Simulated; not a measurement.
**A computed series for LiOsO3: response to strain**

Take LiOsO3 (space group R3c, No. 161; a cell from a computed database, its experimental status unchecked) as the base.

```xyz
10
Lattice="2.5148 1.4519 4.4063 -2.5148 1.4519 4.4063 0.0000 -2.9039 4.4063" Properties=species:S:1:pos:R:3 pbc="T T T"
Li     0.0000     0.0000     9.4518
Li     0.0000     0.0000     2.8423
Os     0.0000     0.0000     6.6098
Os     0.0000     0.0000     0.0002
O      0.6538    -1.4662     5.5394
O      0.9429     1.2993     5.5394
O     -1.5967     0.1669     5.5394
O     -0.9181    -1.2850     7.7426
O      1.5719    -0.1526     7.7426
O     -0.6538     1.4376     7.7426
```

Cartesian axes are those of the cell as printed.

Strains are applied to the cell and any free atomic positions relax.

The values are results of PBEsol (PAW; 420 eV plane waves; no SOC), not measurements.

Notes on the quantities. energy relative to the base: free energy F; pressure: mean of the normal stresses, compression positive.

```tsv
variant	largest internal atomic displacement	energy relative to the base	pressure	volume per atom
base	–	0 meV/atom	0.0 GPa	9.65 Å³
isotropic strain −1.41 %	0.046 Å	+9.6 meV/atom	7.9 GPa	9.25 Å³
isotropic strain −1.29 %	0.043 Å	+8.0 meV/atom	7.2 GPa	9.28 Å³
uniaxial strain ε_xx = +3.35 %	0.069 Å	+9.5 meV/atom	-5.2 GPa	9.98 Å³
tensor shear ε_yz = −2.39 %	___	___	0.1 GPa	9.65 Å³
```

**Question.** Some entries are withheld; estimate them.

**Answer.** 
- tensor shear ε_yz = −2.39 %, largest internal atomic displacement: 0.062 Å
- tensor shear ε_yz = −2.39 %, energy relative to the base: +8.6 meV/atom

Without a gap, meshes like the base's 11×11×11 leave anisotropic stresses uncertain by several tenths of a GPa, and small strain energies with them. Whether these cells are dynamically stable was not tested. Seeded moments were not kept for the base. No Hubbard U is applied, and correlation can decide whether such a compound is a metal. The final runs are not spin-polarised.
